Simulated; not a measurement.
Structures of equal composition on the (111)A surface of 3C silicon carbide (Si plane on top): (√3x√3)R30° B adatom at H3; (√3x√3)R30° B adatom at T4. The slabs share one bottom face, and each structure is named by its start. These are constructed structures in small cells; real faces may alloy, dewet or reconstruct in larger ones, and not all known structures of the face are among them. Slabs of about 10 Å, Fermi-Dirac smearing of 0.025 eV. Bottom of the slabs: H caps. Relaxed from the named starts with such symmetry as they have, on meshes of like density; energies extrapolated to zero smearing; spin only where a row says so; no spin-orbit coupling, no U. Brackets mark spin-polarised runs, whose order is one that fits the cell. Where a second, spin-polarised start was run, the lower counts.

All values below come from r2SCAN, at the PBE geometry (plane waves to 500 eV, PAW).

Question: Put the candidates in order of energy per 1x1 cell, lowest first, for r2SCAN, at the PBE geometry.

Answer: (√3x√3)R30° B adatom at T4 (0.000 eV, gap 2.39 eV on the mesh), (√3x√3)R30° B adatom at H3 (0.652 eV, gap 1.24 eV on the mesh)
